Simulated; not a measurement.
## SbSI (Pnma, No. 62, 12 atoms in the cell; start mp-1095595)

Computed with PBEsol (PAW).

Run with plane-wave cutoff 500 eV, 6×4×10 k mesh (along the axes of the cell as run), gaussian smearing 0.02 eV, scalar-relativistic PAW data made under PBE.

Cell (relaxed at this level):

ISSb is taken in the orthorhombic space group Pnma (No. 62), Pearson symbol oP12. Cell: a = 8.4618 Å, b = 4.0344 Å, c = 10.1897 Å, α = β = γ = 90.00°. Sb on 4c is coordinated by 1 S at 2.497 Å and 2 S at 2.676 Å and 2 I at 3.105 Å (square pyramidal). S on 4c sees 1 Sb at 2.497 Å and 2 Sb at 2.676 Å (trigonal pyramidal). I on 4c is surrounded by 2 Sb at 3.105 Å (bent). (Neighbours: up to the widest gap in distance over summed covalent radii, below 1.35, at either atom.)

```yaml
band_gap: 1.53 eV (on the SCF k mesh)
```

Note: the relaxation could not lower the start's symmetry, so the cell can be a saddle point above a distorted one.

Spin–orbit coupling is not included.

Computed values are for the static lattice.

Computing time: very roughly 100 core-minutes.

A start named mp-… is a Materials Project structure, which need not be a measured phase.
